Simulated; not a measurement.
## A computed series for BAs: response to strain

Take BAs in the zinc blende structure (space group F-43m, No. 216; a = 4.8094 Å) as the base. Axes: x, y, z lie along the cube axes.

Strains are applied to the cell and any free atomic positions relax; under biaxial strain the out-of-plane vector relaxes too; under stress the whole cell relaxes.

Computed with PBE, PAW, 420 eV (without spin-orbit coupling), earlier PAW set.

```json
[
 {"change": "base", "band gap": "1.21 eV", "smallest direct gap": "3.25 eV", "shortest interatomic distance": "2.083 Å"},
 {"change": "biaxial strain −2.40 %, plane normal [001], relaxed out of plane", "band gap": "…", "smallest direct gap": "3.11 eV", "shortest interatomic distance": "2.057 Å"},
 {"change": "biaxial strain +2.68 %, plane normal [111], relaxed out of plane", "band gap": "1.10 eV", "smallest direct gap": "2.93 eV", "shortest interatomic distance": "2.085 Å"},
 {"change": "isotropic strain −0.71 %", "band gap": "…", "smallest direct gap": "…", "shortest interatomic distance": "2.068 Å"},
 {"change": "uniaxial strain ε_xx = +1.28 %", "band gap": "1.13 eV", "smallest direct gap": "…", "shortest interatomic distance": "2.091 Å"},
 {"change": "uniaxial strain ε_xx = +2.63 %", "band gap": "1.04 eV", "smallest direct gap": "3.09 eV", "shortest interatomic distance": "2.101 Å"},
 {"change": "uniaxial stress, 2 GPa tension along z", "band gap": "1.14 eV", "smallest direct gap": "3.20 eV", "shortest interatomic distance": "2.086 Å"},
 {"change": "tensor shear ε_yz = +0.55 %", "band gap": "1.16 eV", "smallest direct gap": "3.13 eV", "shortest interatomic distance": "2.077 Å"},
 {"change": "uniaxial stress, 8 GPa compression along x", "band gap": "0.58 eV", "smallest direct gap": "2.86 eV", "shortest interatomic distance": "2.070 Å"},
 {"change": "tensor shear ε_xy = −0.66 %", "band gap": "1.14 eV", "smallest direct gap": "3.11 eV", "shortest interatomic distance": "2.076 Å"}
]
```

Q: Some entries are withheld; estimate them.

A: 
- biaxial strain −2.40 %, plane normal [001], relaxed out of plane, band gap: 0.90 eV
- isotropic strain −0.71 %, band gap: 1.19 eV
- isotropic strain −0.71 %, smallest direct gap: 3.28 eV
- uniaxial strain ε_xx = +1.28 %, smallest direct gap: 3.17 eV

Stability under load was not tested beyond the relaxation.
